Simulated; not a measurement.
Smallest direct gap on the k points sampled of AlN (Fm-3m, No. 225, 2 atoms in the cell; start mp-1330; high-pressure phase) at several levels of theory

No measured value is used here.

```
level (code)          value (eV)
--------------------  ----------
LDA                5.74
PBEsol                ?
r²SCAN                ?
HSE06              7.19
r²SCAN0            8.43
G0W0@HSE06         8.12
G0W0@PBEsol        7.48
```

Question: Some entries are withheld; supply them.

Answer: 
- PBEsol, value (eV): 5.64
- r²SCAN, value (eV): 6.45

At these levels the smallest gap is indirect and lower: LDA 4.46, PBEsol 4.55, r²SCAN 5.46, HSE06 6.03, r²SCAN0 7.34, G0W0@HSE06 7.11, G0W0@PBEsol 6.56 eV. Computed values are for a static lattice.  G0W0@HSE06: GW on a hybrid start was not checked against another program. Values are at the PBEsol cell. Cutoffs and k meshes differ between the levels. The program's density-functional and Hartree–Fock values are scalar-relativistic unless marked +SOC, with PAW data made under PBE.

A start named mp-… is a Materials Project structure, which need not be a measured phase.
